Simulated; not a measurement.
# A self-consistent single point of LuAl2Pd5 (I4/mmm, 8 atoms in the cell) with the unnamed code

Computed with PBEsol, PAW files made with PBE (plane waves; the unnamed code).

The input file:

Unnamed-code input:
```yaml
# LuAl2Pd5
crystal:
  lattice:
    - [-2.087637, 2.087637, 7.581680]
    - [2.087637, -2.087637, 7.581680]
    - [2.087637, 2.087637, -7.581680]
  atoms:
    - { symbol: Lu, position: [0.000000, 0.000000, 0.000000] }
    - { symbol: Al, position: [0.253150, 0.253150, 0.000000] }
    - { symbol: Al, position: [0.746850, 0.746850, 0.000000] }
    - { symbol: Pd, position: [0.642590, 0.142590, 0.500000] }
    - { symbol: Pd, position: [0.357410, 0.857410, 0.500000] }
    - { symbol: Pd, position: [0.142590, 0.642590, 0.500000] }
    - { symbol: Pd, position: [0.857410, 0.357410, 0.500000] }
    - { symbol: Pd, position: [0.500000, 0.500000, 0.000000] }
kpoints:
  mp_grid: { grid: [5, 5, 5] }
hamiltonian:
  xc: pbesol
  pseudopotentials: { paw: { folder: ./paw }, kind: paw }
scf:
  occupations: { method: gaussian, width: 0.272 }
output:
  forces: true
  eigenvalues: true
  stress: true
```

Output, abridged:

```
WARN basis.ecutwfc = 420 eV, the default
basis.fft_grid_basis auto: the FFT boxes are laid along the combinations [[1, 0, 1], [0, 1, 1], [0, 0, 1]] of the cell's own vectors, 4.175, 4.175 and 8.136 Å …
Pseudopotentials: kind: paw
Pseudopotential: Lu, paw, valence charge 25
Pseudopotential: Al, paw, valence charge 3
Pseudopotential: Pd, paw, valence charge 18
Crystal: 8 atoms, lattice volume = 132.171 Å³
Basis set: ecut = 420 eV, 2549 PW (Γ), FFT grids on a1+a3, a2+a3, a3, exchange–correlation on 60×60×120 points (8 copies of the dense FFT grid, shifted against one another)
Bands: 73, of which v1, the nominal top of the filled ones, is band 61 counted from 1 (60 counted from 0)
Symmetry: 16 space group operations
Space group: I4/mmm (ITA 139), of the structure as read, at distance tolerance 5.1e-5 Å
k-points: 18 of 125
PAW frozen core: Lu, regenerated for the run's functional, and the local potential with it
PAW frozen core: Al, regenerated for the run's functional, and the local potential with it
PAW frozen core: Pd, regenerated for the run's functional, and the local potential with it
Initial density: superposition of atomic densities (chi_scale 0.1, normalization cell, long waves kept (reshape's long-wave potential 0.13 eV rms))
Initial wavefunctions: pseudopotential atomic-orbital guess
Eigensolver: davidson
Functional: x = pbesol(κ = 0.804, μ = 0.12345679012345678), c = pbesol(β = 0.046)
SCF iter   1: F=—  HF=-50240.806617 eV  |F-HF|=—  |Δ(HF+E_count)|=         —  Δρ=3.68e-1  dr2=3.71e2  ethr=3.10e-3  ⟨swp⟩=7.1  Hψ=5125  notcnv=0
all-band conjugate gradients solve this SCF's bands
preconditioner: auto → Kerker (q_TF=auto, 2.688 Å⁻¹)
SCF iter   2: F=—  HF=-50209.480748 eV  |F-HF|=—  |Δ(HF+E_count)|=    3.13e1  Δρ=1.28e-1  dr2=5.08e1  ethr=3.10e-3  ⟨swp⟩=4.2  Hψ=3891  notcnv=0  defer=39
SCF iter   3: F=—  HF=-50205.180356 eV  |F-HF|=—  |Δ(HF+E_count)|=    4.30e0  Δρ=5.25e-2  dr2=1.04e1  ethr=3.10e-3  ⟨swp⟩=3.4  Hψ=3398  notcnv=0  defer=46
SCF iter   4: F=—  HF=-50202.806886 eV  |F-HF|=—  |Δ(HF+E_count)|=    2.37e0  Δρ=3.16e-2  dr2=4.29e0  ethr=3.10e-3  ⟨swp⟩=3.7  Hψ=3605  notcnv=0  defer=68
SCF iter   5: F=—  HF=-50202.119681 eV  |F-HF|=—  |Δ(HF+E_count)|=   6.87e-1  Δρ=1.17e-2  dr2=3.45e-1  ethr=3.10e-3  ⟨swp⟩=3.4  Hψ=2527  notcnv=0  defer=71
SCF iter   6: F=—  HF=-50202.082323 eV  |F-HF|=—  |Δ(HF+E_count)|=   3.74e-2  Δρ=4.21e-3  dr2=6.97e-2  ethr=2.85e-4  ⟨swp⟩=2.3  Hψ=2362  notcnv=0  defer=70
SCF iter   7: F=—  HF=-50202.055224 eV  |F-HF|=—  |Δ(HF+E_count)|=   2.71e-2  Δρ=1.67e-3  dr2=1.16e-2  ethr=5.76e-5  ⟨swp⟩=2.0  Hψ=2084  notcnv=0  defer=71
SCF iter   8: F=—  HF=-50202.054322 eV  |F-HF|=—  |Δ(HF+E_count)|=   9.03e-4  Δρ=1.17e-3  dr2=5.51e-3  ethr=9.57e-6  ⟨swp⟩=2.0  Hψ=1926  notcnv=0  defer=71
SCF iter   9: F=—  HF=-50202.053141 eV  |F-HF|=—  |Δ(HF+E_count)|=   1.18e-3  Δρ=4.56e-4  dr2=4.22e-4  ethr=4.56e-6  ⟨swp⟩=2.0  Hψ=2153  notcnv=0  defer=71
SCF iter  10: F=—  HF=-50202.053019 eV  |F-HF|=—  |Δ(HF+E_count)|=   1.21e-4  Δρ=1.74e-4  dr2=3.77e-5  ethr=3.49e-7  ⟨swp⟩=2.4  Hψ=2232  notcnv=0  defer=71
SCF iter  11: F=—  HF=-50202.053004 eV  |F-HF|=—  |Δ(HF+E_count)|=   1.50e-5  Δρ=4.38e-5  dr2=4.93e-6  ethr=3.11e-8  ⟨swp⟩=3.0  Hψ=2742  notcnv=0  defer=71
SCF iter  12: F=—  HF=-50202.053003 eV  |F-HF|=—  |Δ(HF+E_count)|=   8.08e-7  Δρ=1.14e-5  dr2=5.19e-7  ethr=4.07e-9  ⟨swp⟩=2.0  Hψ=2228  notcnv=0  defer=71
SCF iter  13: F=-50202.053003 eV  HF=-50202.053003 eV  |F-HF|=2.79e-8  |Δ(HF+E_count)|=   7.47e-8  Δρ=3.63e-6  dr2=3.43e-8  ethr=8.26e-11  ⟨swp⟩=17.1  Hψ=10076  notcnv=0
SCF 1 converged in 13 iterations: F = -50202.053003 eV  dr2 = 3.43e-8
SCF converged after 13 iterations
Free energy (F): -50202.053003 eV
Harris-Foulkes:  -50202.053003 eV  (|F-HF|=2.79e-8)
Internal energy: -50201.969424 eV  (E = F + TS)
E sigma→0 (E₀):  -50202.011214 eV
Entropy (-TS):   -0.083579 eV (-10.447 meV/atom)
Fermi energy:    15.947206 eV
--- Per-component energies (eV) ---
  E_band       = -947.666638
  E_kinetic    = 2704.757289
  E_local      = -19003.297893  (includes V_loc(G=0)·N_el)
  E_nonlocal   = 2564.226011
  E_hartree    = 7918.428517
  E_xc         = -970.723407
  E_vxc        = -1186.096634  (∫ρ·V_xc dr)
  E_paw        = -26939.263600  (= ΣΔE_a)
  E_vpaw       = -1864.127860  (= ΣTr[D̂ρ^β])
  E_aug_tail   = 0.001060  (compensation charges beyond the density's cutoff)
  E_ewald      = -16478.840190
  E_core_change = 2.742789  (= ΣΔE_core)
  E_smearing   = -0.083579  (= −TS)
  E_closure    = -0.000000  (closes the sum)
  Σ components = -50202.053003   (vs F -50202.053003, Δ=0.00e0)
--- Forces (eV/Å), atoms counted from 1 ---
  atom   1  Lu     0.00000000     0.00000000     0.00000000
  atom   2  Al     0.00000000    -0.00000000     0.04863680
  atom   3  Al    -0.00000000     0.00000000    -0.04863680
  atom   4  Pd     0.00000000     0.00000000     0.14847477
  atom   5  Pd    -0.00000000    -0.00000000    -0.14847477
  atom   6  Pd    -0.00000000     0.00000000     0.14847477
  atom   7  Pd     0.00000000     0.00000000    -0.14847477
  atom   8  Pd     0.00000000     0.00000000     0.00000000
  max |Σ_I F_I| component: 2.78e-17 eV/Å
--- Stress (GPa, compression-positive) ---
      -11.364497       0.000000       0.000000
        0.000000     -11.364497       0.000000
        0.000000       0.000000     -11.835352
  P = ⅓ Tr σ = -11.5214 GPa (-115.214 kbar)
  The stress holds the Pulay correction. Without it, at fixed plane waves, as pw.x and ABINIT print it: P = -11.5586 GPa
--- Band table (eV; the first three rows and the last of 18) ---
  k-point 0: bands = ["-68.6056", "-68.6048", "-68.5918", "-68.5910", "-68.0628", "-39.9683", "-34.3865", "-34.3841", "-34.3841", "-34.3833", "-34.3833", "-34.3711", "-34.3670", "-34.3506", "-34.2839", "-34.2839", "-34.2820", "-34.2820", "-33.8610", [...]
  k-point 1: bands = ["-68.6032", "-68.6024", "-68.5942", "-68.5934", "-68.0628", "-39.9681", "-34.3898", "-34.3883", "-34.3839", "-34.3703", "-34.3671", "-34.3545", "-34.3511", "-34.3502", "-34.3175", "-34.3166", "-34.2790", "-34.2774", "-33.8611", [...]
  k-point 2: bands = ["-68.5993", "-68.5985", "-68.5980", "-68.5972", "-68.0628", "-39.9674", "-34.4051", "-34.4041", "-34.3796", "-34.3757", "-34.3660", "-34.3639", "-34.3608", "-34.3606", "-34.3041", "-34.3038", "-34.2636", "-34.2631", "-33.8614", [...]
  k-point 17: bands = ["-68.6043", "-68.6035", "-68.5931", "-68.5923", "-68.0628", "-39.9682", "-34.3867", "-34.3769", "-34.3767", "-34.3752", "-34.3747", "-34.3695", "-34.3672", "-34.3521", "-34.2920", "-34.2911", "-34.2909", "-34.2909", [...]
```

The run converged in 13 iterations.

The starting cell comes from a database of computed structures (which also holds hypothetical and non-ambient phases and stackings), without a prior relaxation at this level. Its lattice was rescaled by a random factor within 2.5 % of one. Spin-orbit coupling is off. Spin polarisation is off. With a pressure of about -12 GPa the cell is away from its equilibrium volume at this level. The unnamed code's pressure includes its estimate of the finite-basis (Pulay) stress.
